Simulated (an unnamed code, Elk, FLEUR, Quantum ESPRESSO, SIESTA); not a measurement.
**CdS (F-43m, 2 atoms in the cell) computed with different codes at matched settings**

Self-consistent single point.

```yaml
crystal:
  lattice:
    - [0.00000, 2.88351, 2.88351]
    - [2.88351, 0.00000, 2.88351]
    - [2.88351, 2.88351, 0.00000]
  atoms:
    - { symbol: Cd, position: [0.00000, 0.00000, 0.00000] }
    - { symbol: S, position: [0.25000, 0.25000, 0.25000] }
```

Shared settings, as the unnamed code writes them: kpoints.mp_grid.grid = 10 10 10; magnetization.spin_orbit = true; scf.occupations.method = fixed. Potentials and cutoffs stand in the table.

```json
[
 {"code": "FLEUR", "model": "PBE, all-electron FLAPW (FLEUR), scalar-relativistic valence with spin-orbit coupling in second variation", "pressure (GPa)": "–", "gap on the mesh (eV)": "1.208", "cutoff": "Kmax 4.7 1/bohr"},
 {"code": "unnamed code", "model": "PBE with spin-orbit coupling, default PAW files", "pressure (GPa)": "5.21", "gap on the mesh (eV)": "1.204", "cutoff": "420 eV"},
 {"code": "SIESTA", "model": "GGA PBE with spin-orbit coupling, numerical atomic orbitals DZP, PseudoDojo PBE fully relativistic norm-conserving potentials (rewritten from UPF to PSML)", "pressure (GPa)": "–", "gap on the mesh (eV)": "1.476", "cutoff": "grid 350 Ry"},
 {"code": "Quantum ESPRESSO", "model": "PBE, spin-orbit coupling, PseudoDojo fully relativistic norm-conserving (PBE) pseudopotentials", "pressure (GPa)": "5.32", "gap on the mesh (eV)": "1.203", "cutoff": "105 Ry"},
 {"code": "Elk", "model": "PBE, spin-orbit coupling in second variation, all-electron FP-LAPW, Elk's shipped species files, APW+lo basis with extra local orbitals", "pressure (GPa)": "–", "gap on the mesh (eV)": "1.142", "cutoff": "rgkmax 7.5"}
]
```

A dash marks a value that a program does not give, or that is left out as unsure.

Gaps are read on the mesh.

The spread over the programs that give each value: gap on the mesh within 0.334 eV.

SIESTA uses small atom-centred bases, whose incompleteness enters pressures, forces and empty levels differently from a plane-wave cutoff. FLEUR and Elk treat all electrons, but the usual bases taken here (sphere radii, linearisation, local orbitals, empty states) were not tested for convergence, so the values are no reference for the others. In the gap, SIESTA (by 0.273) lies more than 0.12 eV from the median of the plane-wave programs.

The starting cell comes from a database of computed structures (which also holds hypothetical and non-ambient phases and stackings), without a prior relaxation at this level. Its lattice was rescaled by a random factor within 2.5 % of one.

Keys are those of the unnamed code.
